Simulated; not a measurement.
GaN, pressure series

Base system: GaN in the zinc blende structure (space group F-43m, No. 216).

```cif
data_Ga4N4
_chemical_formula_sum 'Ga4 N4'
_space_group_name_H-M_alt 'F-43m'
_space_group_IT_number 216
_space_group_name_Hall 'F -4 2 3'
_cell_length_a 4.49808
_cell_length_b 4.49808
_cell_length_c 4.49808
_cell_angle_alpha 90.000
_cell_angle_beta 90.000
_cell_angle_gamma 90.000
loop_
_atom_site_label
_atom_site_type_symbol
_atom_site_symmetry_multiplicity
_atom_site_Wyckoff_symbol
_atom_site_fract_x
_atom_site_fract_y
_atom_site_fract_z
_atom_site_occupancy
Ga1 Ga 4 a 0.00000 0.00000 0.00000 1
N1 N 4 d 0.75000 0.75000 0.75000 1
```
(The calculation used a cell of 2 atoms; values per cell refer to that cell.)

Cell and atoms are relaxed at each pressure.

The values are results of PBEsol/PAW, no SOC, not measurements.

Notes on the quantities. hole mass: degenerate bands, along [100].

```json
[
 {"variant": "base", "band gap": "1.70 eV", "lattice parameter a": "4.498 Å", "width of the top valence band": "3.72 eV", "hole mass": "0.16, 0.86, 0.86 mₑ (at Γ)", "electron mass": "0.15 mₑ (at Γ)"},
 {"variant": "pressure −2 GPa", "band gap": "1.63 eV", "lattice parameter a": "4.514 Å", "width of the top valence band": "3.67 eV", "hole mass": "0.15, 0.87, 0.87 mₑ (at Γ)", "electron mass": "0.15 mₑ (at Γ)"},
 {"variant": "pressure −1 GPa", "band gap": "1.67 eV", "lattice parameter a": "4.506 Å", "width of the top valence band": "3.70 eV", "hole mass": "0.16, 0.87, 0.87 mₑ (at Γ)", "electron mass": "0.15 mₑ (at Γ)"},
 {"variant": "pressure 0.9 GPa", "band gap": "1.73 eV", "lattice parameter a": "4.491 Å", "width of the top valence band": "3.75 eV", "hole mass": "0.16, 0.86, 0.86 mₑ (at Γ)", "electron mass": "0.16 mₑ (at Γ)"},
 {"variant": "pressure 2.1 GPa", "band gap": "1.77 eV", "lattice parameter a": "4.482 Å", "width of the top valence band": "3.78 eV", "hole mass": "0.16, 0.86, 0.86 mₑ (at Γ)", "electron mass": "0.16 mₑ (at Γ)"},
 {"variant": "pressure 4.5 GPa", "band gap": "1.84 eV", "lattice parameter a": "4.464 Å", "width of the top valence band": "3.84 eV", "hole mass": "0.17, 0.85, 0.85 mₑ (at Γ)", "electron mass": "0.17 mₑ (at Γ)"},
 {"variant": "pressure 9 GPa", "band gap": "1.98 eV", "lattice parameter a": "4.433 Å", "width of the top valence band": "3.95 eV", "hole mass": "0.18, 0.84, 0.84 mₑ (at Γ)", "electron mass": "0.18 mₑ (at Γ)"},
 {"variant": "pressure 15 GPa", "band gap": "2.14 eV", "lattice parameter a": "4.396 Å", "width of the top valence band": "4.08 eV", "hole mass": "0.19, 0.83, 0.83 mₑ (at Γ)", "electron mass": "0.19 mₑ (at Γ)"},
 {"variant": "pressure 22.5 GPa", "band gap": "2.31 eV", "lattice parameter a": "4.355 Å", "width of the top valence band": "4.22 eV", "hole mass": "0.21, 0.81, 0.81 mₑ (at Γ)", "electron mass": "0.20 mₑ (at Γ)"},
 {"variant": "pressure 30 GPa", "band gap": "2.47 eV", "lattice parameter a": "4.319 Å", "width of the top valence band": "4.34 eV", "electron mass": "0.21 mₑ (at Γ)"}
]
```

Load acts through the strain it causes; cell and atoms are relaxed under it. Effective masses come from finite differences of ±0.01 Å⁻¹. Stability against distortions was not tested. Tetrahedral semiconductors of this kind turn to denser phases somewhere between about 1 and 50 GPa; those were not computed, so compressed cells here can lie past the real transition. This is not the structure that GaN has at room temperature and ambient pressure.
